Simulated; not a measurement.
## FeNi3, magnetic orders

Consider FeNi3 in the Cu3Au type structure (space group Pm-3m, No. 221; a = 3.544 Å; ferromagnetic).

Each order is relaxed in cell and atoms; arrows give the starting signs on the magnetic atoms.

The values are results of PBE/PAW, without spin-orbit coupling, not measurements.

Notes on the quantities. energy relative to the base: σ→0; rounded to 0.01 eV.

```csv
variant,energy relative to the base,volume per atom
base,0.00 eV/atom,11.13 Å³
"↑↑↓↓↑↓↓↓ start, q = (0, 0, 1/2), 8 atoms",0.00 eV/atom,11.13 Å³
non-magnetic,___,___
"↑↓↑↓↓↑↑↑ start, q = (0, 0, 1/2), 8 atoms",0.00 eV/atom,11.13 Å³
"↑↑↑↑↑↓↓↓ start, q = (0, 1/2, 1/2), 8 atoms",0.00 eV/atom,11.13 Å³
"↑↓↑↓↑↓↑↑ start, q = (0, 0, 1/2), 8 atoms",0.00 eV/atom,11.13 Å³
```

Complete the table.


- non-magnetic, energy relative to the base: +0.26 eV/atom
- non-magnetic, volume per atom: 10.70 Å³

The magnetic state is the one reached from the starting moments; the real material's order can differ, and small cells can't hold many antiferromagnetic ones. Stability against distortions was not tested. The antiparallel starting moments were lost, and the run ended in the ferromagnetic state of the base, for ↑↑↓↓↑↓↓↓ start, q = (0, 0, 1/2), 8 atoms, ↑↓↑↓↓↑↑↑ start, q = (0, 0, 1/2), 8 atoms, ↑↑↑↑↑↓↓↓ start, q = (0, 1/2, 1/2), 8 atoms and ↑↓↑↓↑↓↑↑ start, q = (0, 0, 1/2), 8 atoms. Spin-polarised in the final run: ↑↑↓↓↑↓↓↓ start, q = (0, 0, 1/2), 8 atoms, base, ↑↓↑↓↓↑↑↑ start, q = (0, 0, 1/2), 8 atoms, ↑↑↑↑↑↓↓↓ start, q = (0, 1/2, 1/2), 8 atoms and ↑↓↑↓↑↓↑↑ start, q = (0, 0, 1/2), 8 atoms; the other runs are not.
